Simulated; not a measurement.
Functionals compared on F on the 1x1 (0001) surface of corundum (cut with top plane Al), one in a 1x1 cell, started at the site 'top Al', in the program (plane waves, PAW). The structure was relaxed with PBE; the other rows are single points on it, each with its references at the same level. Cutoff 420 eV (500 eV for r2SCAN). The points keep PBE's geometry, so the relaxation of a polaron and the settling of charge on one site are left out. HSE06 used the coarser mesh 4x4x1.

Host crystal: corundum, with a band gap (PBE, scalar-relativistic without spin-orbit coupling).

Slab: 21 atoms, 6.7 Å thick at the start under the adsorbate (thin: gaps and levels are the slab's own); k 6x6x1, smearing 0.01 eV, dipole-corrected; 9 atoms held, the rest relaxed; symmetry of the start imposed; spin-polarised, ending with about 1.0 μB a cell, a value that depends on the mesh; orders that need a larger cell were not tried, no spin-orbit, no U, no dispersion correction. The slab shows no gap over 0.04 eV on its mesh. It is one chosen start, not shown to be the lowest state of the adsorbate. These notes are the PBE run's. r2SCAN: The program's check for a lower electronic state was not made. HSE06: The program's check for a lower electronic state was not made. Adsorption energies are against ½ F2(g). A negative adsorption energy means that the adsorbate is more stable on the surface than in its reference.

```json
[
 {"functional": "PBE", "adsorption energy (eV)": "-2.24"},
 {"functional": "RPBE", "adsorption energy (eV)": "-2.25"},
 {"functional": "r2SCAN", "adsorption energy (eV)": "-2.21"},
 {"functional": "HSE06", "adsorption energy (eV)": "-1.55"}
]
```

The program is a code for electronic structure.
